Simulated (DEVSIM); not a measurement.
Structure: TiN/Ta2O5/SiO2/p-Si capacitor, at 300 K.

```csv
layer (left to right),material,thickness (nm),Na (cm⁻³)
1,Ta2O5,29.0,-
2,SiO2,1.10,-
3,Si,360,2.6e18
```

Metal gate on the left, work function 4.7 eV. Fixed charge at the semiconductor interface 2.21e12 cm⁻² (in units of +e); interface traps 2e11 cm⁻² eV⁻¹, uniform in energy, neutral level at 0.5 of the gap above the valence band.

Constants are typed, rounded textbook-type inputs, not results; the design itself was drawn at random and stands for no fabricated device. Values at 300 K.

```
parameter      Ta2O5  SiO2       Si
-------------  -----  ----  -------
gap (eV)         4.4     9    1.124
affinity (eV)    3.3   0.9     4.05
permittivity      24   3.9     11.7
Nc (cm⁻³)          -     -  2.86e19
Nv (cm⁻³)          -     -   3.1e19
```

Simulated with DEVSIM: 1D Poisson equation in equilibrium, Boltzmann statistics, complete ionisation; no quantum confinement or tunnelling. Metal contacts follow the ideal Schottky-Mott rule: no Fermi-level pinning, no interface dipoles.

Task: Give the band bending (positive: bands bend down) and minority sheet density.

Result: 
| Vg (V) | ψs (V) | minority carriers (cm⁻²) |
|---|---|---|
| -1.8 | -0.062 | < 1e8 |
| -1.2 | -0.019 | < 1e8 |
| -0.6 | 0.075 | < 1e8 |
| 0 | 0.260 | < 1e8 |
| 0.6 | 0.513 | < 1e8 |
| 1.2 | 0.806 | < 1e8 |
| 1.8 | 1.049 | 5.4e11 |
